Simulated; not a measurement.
**Band gap of antifluorite Na2Te at several levels of theory**

No measured value is used here.

```csv
level (code),value (eV),cell (Å³/atom)
LDA+SOC,1.58 (direct),32.81
BLYP,2.13,32.81
PBE0,…,32.24
```

Task: Fill in the missing entries.

Result: 
- PBE0, value (eV): 3.50

Computed values are for a static lattice. Spin–orbit coupling is included only where a level's name says +SOC; with heavier elements it mostly lowers gaps and can invert bands.  Values are at a fixed cell, not relaxed at this level and not confirmed as the measured one; PBE0 at the level's own relaxed cell. Cutoffs and k meshes differ between the levels. The program's density-functional and Hartree–Fock values are scalar-relativistic unless marked +SOC, with PAW data made under PBE.
